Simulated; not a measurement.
InP (Imm2), PBE with spin-orbit coupling, rigid bands: Condition of this run: uniaxial stress along [110] of 1 GPa (compression positive) (the target of the relaxation). band gap 0.62 eV, N_c = 3.83e17 cm⁻³ and N_v = 1.08e19 cm⁻³ at 300 K, conductivity masses along z (a = (-0.02, 2.92, 2.96) Å; b = (2.92, -0.02, 2.96) Å; c = (2.91, 2.91, 0.00) Å) of 0.0680 mₑ (electrons) and 0.561 mₑ (holes). Take k_BT = 0.02585 eV.

**Question.** What built-in voltage has an abrupt junction with N_A = 1e16 and N_D = 1e17 cm⁻³, all dopants ionised?

**Answer.** V_bi = E_g/e − (k_BT/e) ln(N_c N_v/(N_A N_D)) = 0.62 − 0.02585 × 8.33 = 0.40 V. It follows the computed gap one for one.

**Question.** Find the intrinsic carrier density and the intrinsic Fermi level.

**Answer.** n_i = √(N_c N_v) exp(−E_g/2k_BT) = 2.03e18 × exp(−11.99) = 1.3e13 cm⁻³. The level lies (k_BT/2) ln(N_v/N_c) = 43 meV from mid-gap (positive towards the conduction band). Each 0.1 eV added to the gap lowers n_i by a factor of 6.9.

**Question.** What thermal injection velocity √(2k_BT/πm) limits a ballistic channel along the direction named?

**Answer.** 2.06e7 cm/s for electrons and 7.18e6 cm/s for holes, a ratio of √(m_h/m_e) = 2.87, for dilute carriers.

Rigid, parabolic bands with the computed gap; masses take one relaxation time for all states. Geometry: cell and atoms relaxed with PBEsol.
